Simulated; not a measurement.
# Ag, alloy series

Consider Ag in the fcc (Cu type) structure (space group Fm-3m, No. 225; a = 4.105 Å).

The other end (x = 1) is Rh in the fcc (Cu type) structure (space group Fm-3m, No. 225): 13.72 Å³/atom, gap zero.

Rh replaces a fraction x of Ag; each row is one arrangement (x, atoms in the cell, starting space group or random), fully relaxed.

All numbers come from Kohn–Sham DFT with the r2SCAN functional, run with PAW and 500 eV plane waves, no spin-orbit coupling.

Notes on the quantities. mixing energy: to 0.01 eV only: unlike meshes or grids.

```
case                            mixing energy  volume per atom
------------------------------  -------------  ---------------
base                                        –         17.30 Å³
x(Rh) = 0.25, 4 atoms, Pmmm     +0.18 eV/atom         16.30 Å³
x(Rh) = 0.333, 3 atoms, Immm    +0.26 eV/atom         16.00 Å³
x(Rh) = 0.5, 4 atoms, I4_1/amd  +0.31 eV/atom         15.36 Å³
x(Rh) = 0.667, 3 atoms, I4/mmm  +0.18 eV/atom         14.98 Å³
x(Rh) = 0.75, 4 atoms, I4/mmm   +0.24 eV/atom         14.48 Å³
x(Rh) = 0.75, 4 atoms, C2/m     +0.20 eV/atom         14.52 Å³
x(Rh) = 0.75, 4 atoms, Pmmm     +0.20 eV/atom         14.55 Å³
```

Each cell is one ordered arrangement of few atoms, which overstates ordering effects compared with a random alloy. Stability against distortions was not tested. All final runs are without spin polarisation. An odd electron count without spin: Ag2Rh and AgRh2. Ag3Rh, Ag2Rh, AgRh and AgRh2 have a high density of states at the Fermi level and may be magnetic at this level.
